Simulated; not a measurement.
Starting geometry of a relaxation of a model of amorphous Si18B8C12N26, as a machine-learned potential (CHGNet) left it. It is a model cell: composition and starting density were chosen by hand, and all elements were melted together.

```
CELL_PARAMETERS angstrom
      9.39974     0.00000     0.00000
      0.00000     9.39974     0.00000
      0.00000     0.00000     9.39974
ATOMIC_POSITIONS crystal
  Si 0.42647 0.63628 0.09473
  Si 0.86230 0.18304 0.16064
  Si 0.94263 0.80189 0.40198
  Si 0.26798 0.09526 0.11866
  Si 0.61190 0.59529 0.77744
  Si 0.88558 0.27805 0.47150
  Si 0.94405 0.56134 0.01877
  Si 0.19189 0.78016 0.48968
  Si 0.21988 0.86824 0.80099
  Si 0.21895 0.21502 0.77794
  Si 0.82938 0.81834 0.70465
  Si 0.56833 0.10942 0.02355
  Si 0.70497 0.67054 0.23247
  Si 0.29035 0.10150 0.38561
  Si 0.10088 0.48802 0.50377
  Si 0.67564 0.42477 0.02150
  Si 0.62135 0.18272 0.30823
  Si 0.05972 0.02361 0.59737
  B  0.47022 0.60846 0.39204
  B  0.94549 0.27583 0.73316
  B  0.01683 0.36530 0.97733
  B  0.60556 0.38918 0.50851
  B  0.86281 0.90714 0.19034
  B  0.59659 0.89786 0.10719
  B  0.08370 0.30034 0.25361
  B  0.70096 0.63213 0.50824
  C  0.52835 0.02802 0.20554
  C  0.72144 0.43762 0.83232
  C  0.22854 0.63958 0.11387
  C  0.52275 0.78434 0.00098
  C  0.36045 0.43872 0.64371
  C  0.41788 0.41883 0.89452
  C  0.28823 0.52156 0.53561
  C  0.38763 0.22547 0.49871
  C  0.34843 0.28270 0.90674
  C  0.75254 0.36112 0.58328
  C  0.33278 0.28824 0.62618
  C  0.79679 0.36173 0.72460
  N  0.68350 0.25360 0.10584
  N  0.80239 0.18425 0.33861
  N  0.19152 0.97220 0.46913
  N  0.79364 0.67847 0.39562
  N  0.57824 0.74206 0.88578
  N  0.51907 0.27119 0.43932
  N  0.92206 0.02025 0.12320
  N  0.19188 0.19378 0.25750
  N  0.33525 0.64648 0.46215
  N  0.10160 0.62549 0.11400
  N  0.70136 0.69290 0.64757
  N  0.16012 0.03946 0.75786
  N  0.97639 0.18823 0.60634
  N  0.72825 0.83762 0.16556
  N  0.57924 0.53375 0.47507
  N  0.02884 0.37332 0.38132
  N  0.39088 0.19790 0.01779
  N  0.38419 0.01466 0.24533
  N  0.04922 0.29075 0.84340
  N  0.42987 0.49693 0.76649
  N  0.91389 0.90665 0.56541
  N  0.48475 0.47113 0.01586
  N  0.77754 0.54283 0.12049
  N  0.51722 0.65053 0.25427
  N  0.99660 0.30592 0.12063
  N  0.17482 0.76212 0.66777
```

Computed with PBE, scalar-relativistic without spin-orbit coupling (plane waves to 420 eV, PAW). Sampling: the zone centre alone; Fermi-Dirac width 0.02 eV; no spin polarisation. The cell may change its shape at fixed volume.

Bonds are counted up to Si-Si 2.60 Å, Si-B 2.28 Å, Si-C 2.19 Å, Si-N 2.14 Å, B-B 1.97 Å, B-C 1.87 Å, B-N 1.82 Å, C-C 1.78 Å, C-N 1.66 Å, N-N 1.70 Å. Two cations that share two anions don't count as bonded, nor two that share one unless they lie closer than Si-Si 2.38 Å, Si-B 2.09 Å, Si-C 2.00 Å, B-B 1.80 Å, B-C 1.71 Å, C-C 1.63 Å.

**Question.** What does the relaxation do?

**Answer.** The energy falls by 85 meV/atom in 53 steps, and the largest force component goes from 2.12 to 0.027 eV/Å. The run converged. Stress components of up to 1.5 GPa stay. Mean coordination at one set of cut-offs (metal atoms count anions alone where O, N, F or Cl are present): Si 3.50 to 3.61, B 3.00 to 3.00, C 3.00 to 3.08, N 2.88 to 2.85. A later run seeded with moments lost them.

**Question.** Which 12 atoms move most, and how (Å, apart from the cell's own change and a common shift)?

**Answer.** 
| atom | dx | dy | dz |
|---|---|---|---|
| Si11 | -0.33 | -0.40 | 1.00 |
| Si7 | -0.59 | 0.01 | -0.63 |
| N48 | 0.18 | 0.57 | 0.62 |
| Si3 | 0.19 | -0.37 | 0.74 |
| Si15 | 0.22 | -0.77 | 0.27 |
| Si9 | -0.22 | 0.67 | 0.41 |
| N64 | 0.41 | 0.33 | 0.61 |
| N45 | -0.27 | 0.08 | -0.75 |
| B23 | -0.19 | 0.20 | -0.72 |
| B20 | 0.26 | 0.55 | -0.45 |
| Si8 | 0.21 | 0.08 | 0.55 |
| N46 | -0.31 | -0.39 | -0.19 |
